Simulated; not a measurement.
**GaN, response to strain**

Start from GaN in the wurtzite structure (space group P6_3mc, No. 186; a = 3.1826 Å, c = 5.1854 Å). Axes: x lies along a and z along c of the hexagonal cell.

Strains are applied to the cell and any free atomic positions relax.

Level of theory: PBEsol, PAW, cutoff 420 eV, no spin-orbit coupling.

| change | shortest interatomic distance | band gap | hole mass |
|---|---|---|---|
| base | 3.677 bohr | 1.88 eV | – |
| uniaxial strain ε_xx = +0.60 % | 3.683 bohr | 1.83 eV | 0.17 mₑ along y, 2.1 mₑ across (at Γ) |
| uniaxial strain ε_xx = +1.20 % | ___ | ___ | 0.16 mₑ along y, 2.1 mₑ across (at Γ) |
| uniaxial strain ε_xx = +1.80 % | 3.694 bohr | 1.74 eV | 0.16 mₑ along y, 2.1 mₑ across (at Γ) |
| uniaxial strain ε_xx = +2.40 % | 3.699 bohr | 1.69 eV | 1.2 mₑ along x, 0.14 mₑ along y, 2.2 mₑ along z (at Γ) |
| uniaxial strain ε_xx = +3.00 % | 3.704 bohr | 1.64 eV | 0.15 mₑ along y, 2.1 mₑ across (at Γ) |

**Question.** Some entries are withheld; estimate them.

**Answer.** 
- uniaxial strain ε_xx = +1.20 %, shortest interatomic distance: 3.688 bohr
- uniaxial strain ε_xx = +1.20 %, band gap: 1.78 eV

Effective masses come from finite differences of ±0.01 Å⁻¹. No phonon test of stability was made.
